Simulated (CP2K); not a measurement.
**CP2K run on BaF2 (I4mm, 3 atoms in the cell): self-consistent single point**

Method of the run: PBE, GPW, DZVP-MOLOPT-SR-GTH basis, GTH-PBE potentials (GTH_POTENTIALS) (CP2K 2026.2).

The input file:

```
&GLOBAL
  PROJECT baf2
  RUN_TYPE ENERGY_FORCE
  PRINT_LEVEL MEDIUM
&END GLOBAL
&FORCE_EVAL
  METHOD Quickstep
  STRESS_TENSOR ANALYTICAL
  &DFT
    BASIS_SET_FILE_NAME BASIS_MOLOPT
    POTENTIAL_FILE_NAME GTH_POTENTIALS
    &QS
      METHOD GPW
      EPS_DEFAULT 1E-10
    &END QS
    &MGRID
      CUTOFF 550
      REL_CUTOFF 50
      NGRIDS 5
    &END MGRID
    &SCF
      SCF_GUESS ATOMIC
      EPS_SCF 1E-7
      MAX_SCF 100
      ADDED_MOS 5
      &DIAGONALIZATION
        ALGORITHM STANDARD
      &END DIAGONALIZATION
      &MIXING
        METHOD BROYDEN_MIXING
        ALPHA 0.2
        NBUFFER 12
        BETA 1.5
      &END MIXING
      &SMEAR ON
        METHOD FERMI_DIRAC
        ELECTRONIC_TEMPERATURE [K] 116.05
      &END SMEAR
    &END SCF
    &KPOINTS
      SCHEME MONKHORST-PACK 3 3 3
    &END KPOINTS
    &XC
      &XC_FUNCTIONAL PBE
      &END XC_FUNCTIONAL
    &END XC
    &PRINT
      &MO
        EIGENVALUES T
        OCCUPATION_NUMBERS T
        NDIGITS 8
        FILENAME mo
        &EACH
          QS_SCF 0
        &END EACH
        ADD_LAST NUMERIC
      &END MO
      &MULLIKEN ON
      &END MULLIKEN
    &END PRINT
  &END DFT
  &SUBSYS
    &CELL
      A 4.37091000 0.00000000 0.00000000
      B 2.18545500 3.78531900 0.00000000
      C 2.18545500 1.26177300 3.56883300
      PERIODIC XYZ
    &END CELL
    &COORD
      SCALED
      Ba       0.00808900     0.00808900    -0.00808900
      F        0.25000000     0.25000000     0.25000000
      F        0.75000000     0.75000000     0.75000000
    &END COORD
    &KIND Ba
      BASIS_SET DZVP-MOLOPT-SR-GTH
      POTENTIAL GTH-PBE-q10
    &END KIND
    &KIND F
      BASIS_SET DZVP-MOLOPT-SR-GTH
      POTENTIAL GTH-PBE-q7
    &END KIND
  &END SUBSYS
  &PRINT
    &FORCES ON
    &END FORCES
    &STRESS_TENSOR ON
    &END STRESS_TENSOR
  &END PRINT
&END FORCE_EVAL
```

The program printed (abridged):

```
 GLOBAL| Method name                                                        CP2K
 GLOBAL| Project name                                                       baf2
 GLOBAL| Run type                                                   ENERGY_FORCE

 CELL| Volume [angstrom^3]:                                            59.047372
 CELL| Vector a [angstrom]:       4.371     0.000     0.000   |a| =     4.370910
 CELL| Vector b [angstrom]:       2.185     3.785     0.000   |b| =     4.370910
 CELL| Vector c [angstrom]:       2.185     1.262     3.569   |c| =     4.370910
 CELL| Angle (b,c), alpha [degree]:                                    60.000000
 CELL| Angle (a,c), beta  [degree]:                                    59.999999
 CELL| Angle (a,b), gamma [degree]:                                    59.999999
 CELL| Numerically orthorhombic:                                              NO
 CELL| Periodicity                                                           XYZ

 DFT| Spin restricted Kohn-Sham (RKS) calculation                            RKS
 DFT| Multiplicity                                                             1
 DFT| Number of spin states                                                    1
 DFT| Charge                                                                   0
 DFT| XC density smoothing                                                  NONE
 DFT| XC derivatives                                                          PW

 QS| Method:                                                                 GPW
 QS| Density plane wave grid type                        NON-SPHERICAL FULLSPACE
 QS| Number of grid levels:                                                    5
 QS| Density cutoff [a.u.]:                                                275.0
 QS| Multi grid cutoff [a.u.]: 1) grid level                               275.0
   [... lines left out ...]
 BRILLOUIN| Wavefunction type                                            COMPLEX
 BRILLOUIN| List of Kpoints [2 Pi/Bohr]                                       14
 BRILLOUIN| Number           Weight            X              Y              Z
 BRILLOUIN|     1           0.07407       -0.33333       -0.33333       -0.33333
 BRILLOUIN|     2           0.07407       -0.33333       -0.33333        0.00000
 BRILLOUIN|     3           0.07407       -0.33333       -0.33333        0.33333
   [... 11 lines left out ...]
 *******************************************************************************

 Extrapolation method: initial_guess

 Re-scaling the density matrix to get the right number of electrons
                  # Electrons              Trace(P)               Scaling factor
                           24                24.000                        1.000

 Number of electrons:                                                         24
 Number of occupied orbitals:                                                 12
 Number of molecular orbitals:                                                17

 Number of orbital functions:                                                 40
 Number of independent orbital functions:                                     40
 SCF WAVEFUNCTION OPTIMIZATION

  Step     Update method      Time    Convergence         Total energy    Change
     1 NoMix/Diag. 0.20E+00      -     2.12625168       -74.2466842860 -7.42E+01
     2 Broy./Diag. 0.20E+00      -     0.03172416       -70.6442083795  3.60E+00
     3 Broy./Diag. 0.20E+00      -     0.07516451       -72.6505756977 -2.01E+00
     4 Broy./Diag. 0.20E+00      -     0.01910005       -74.2395918453 -1.59E+00
     5 Broy./Diag. 0.20E+00      -     0.03075119       -73.6532925763  5.86E-01
     6 Broy./Diag. 0.20E+00      -     0.00416262       -74.2168602754 -5.64E-01
     7 Broy./Diag. 0.20E+00      -     0.00586216       -74.1610783317  5.58E-02
   [... 10 lines left out ...]
    18 Broy./Diag. 0.20E+00      -     0.00000105       -74.2273816309 -1.78E-05
    19 Broy./Diag. 0.20E+00      -     0.00000092       -74.2273919032 -1.03E-05
    20 Broy./Diag. 0.20E+00      -     0.00000016       -74.2273928660 -9.63E-07
    21 Broy./Diag. 0.20E+00      -     0.00000050       -74.2273929843 -1.18E-07
    22 Broy./Diag. 0.20E+00      -     0.00000009       -74.2273927504  2.34E-07
  *** SCF run converged in    22 steps ***

  Electronic density on regular grids:        -23.9999999963        0.0000000037
  Core density on regular grids:               23.9999999984       -0.0000000016
  Total charge density on r-space grids:        0.0000000021
  Total charge density g-space grids:           0.0000000021

  Overlap energy of the core charge distribution:               0.00000000000000
  Self energy of the core charge distribution:               -180.86464169914757
  Core Hamiltonian energy:                                     46.63741021774973
  Hartree energy:                                              73.22782619646975
  Exchange-correlation energy:                                -13.22798746548328
  Electronic entropic energy:                                  -0.00000000000000
  Fermi energy:                                                 0.14675794964932

  Total energy:                                               -74.22739275041137
  Total energy (extrapolated to T->0):                        -74.22739275041137

                     Mulliken Population Analysis

 #  Atom  Element  Kind  Atomic population                           Net charge
       1     Ba       1          8.545299                              1.454701
       2     F        2          7.727351                             -0.727351
       3     F        2          7.727350                             -0.727350
 # Total charge                             24.000000                  0.000000

 ENERGY| Total FORCE_EVAL ( QS ) energy [hartree]            -74.227392507829450

 FORCES| Atomic forces [hartree/bohr]
 FORCES|   Atom     x               y               z               |f|
 FORCES|      1 -3.23841541E-03 -1.86970715E-03  2.64414361E-03   4.57980727E-03
 FORCES|      2  2.24343034E-03  1.29524572E-03 -1.83683566E-03   3.17562693E-03
 FORCES|      3  2.25025874E-03  1.29919806E-03 -1.82827760E-03   3.17713377E-03
 FORCES| Sum     1.25527367E-03  7.24736637E-04 -1.02096965E-03
 FORCES| Total atomic force                                       1.77294507E-03

 STRESS| Analytical stress tensor [bar]
 STRESS|                        x                   y                   z
 STRESS|      x        3.79611521969E+04   4.52256388179E+01   3.17737767536E+02
 STRESS|      y        4.52256388179E+01   3.79089002832E+04   1.83456499954E+02
 STRESS|      z        3.17737767536E+02   1.83456499954E+02   3.77788547479E+04
 STRESS| 1/3 Trace                                             3.78829690760E+04
```

The run converged in 22 iterations.

The starting cell has typed, rounded lattice constants, without a prior relaxation at this level. Its lattice was rescaled by up to half a per cent. One atom was moved a little off its site on purpose. Values carry the incompleteness of an atom-centred basis. With a pressure of about 4 GPa the cell is away from its equilibrium volume at this level.
